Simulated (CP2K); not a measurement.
Band structure of Os (P1, 4 atoms in the cell).

```xyz
4
Lattice="2.7230 0.0000 0.0000 -1.3615 2.3582 0.0000 0.0000 0.0000 8.7613" Properties=species:S:1:pos:R:3 pbc="T T T"
Os     0.0510    -0.0034    -0.0027
Os    -0.0345     0.0135     4.4332
Os    -0.0150     1.5516     2.1729
Os     1.3600     0.7965     6.5386
```

Method of the run: PBE, GPW, DZVP-MOLOPT-SR-GTH basis, GTH-PBE potentials (GTH_POTENTIALS) in CP2K.

Settings: CUTOFF = 500 Ry; REL_CUTOFF = 60 Ry; SMEAR/METHOD = GAUSSIAN; SIGMA = 0.1 eV; KPOINTS/SCHEME = MONKHORST-PACK 7 7 2; GAMMA_CENTERED = T; XC_FUNCTIONAL = PBE; Os/BASIS_SET = DZVP-MOLOPT-SR-GTH; Os/POTENTIAL = GTH-PBE-q16; METHOD = GPW; EPS_DEFAULT = 1e-11; EXTRAPOLATION = USE_GUESS; NGRIDS = 5; SCF_GUESS = ATOMIC.

The starting cell was generated: these elements placed on a structure prototype, without a prior relaxation; it need not be a known phase or ordering of this composition. Its atoms were displaced at random from the sites of space group no. 194. Spin-orbit coupling is off. Spin polarisation is off. Values carry the incompleteness of an atom-centred basis.

Levels in eV from the Fermi level, bands 28 to 33:
```
point     28     29     30     31     32     33
-----  -----  -----  -----  -----  -----  -----
Γ      -2.44  -2.42  -2.33  -2.29  -0.71  -0.61
M      -1.21  -0.63   0.41   1.47   2.42   2.45
K      -3.20  -1.28  -1.19   0.31   0.51   1.58
A      -2.67  -2.61  -2.58  -1.98  -1.79  -0.23
L      -1.50  -0.75  -0.67   1.30   1.45   2.44
H      -3.25  -1.25  -1.19  -0.16  -0.07   1.73
```

Bands cross the Fermi level along this path, so the cell is metallic at this level.

Higher empty bands are left out: an atom-centred basis made for the valence describes them poorly.
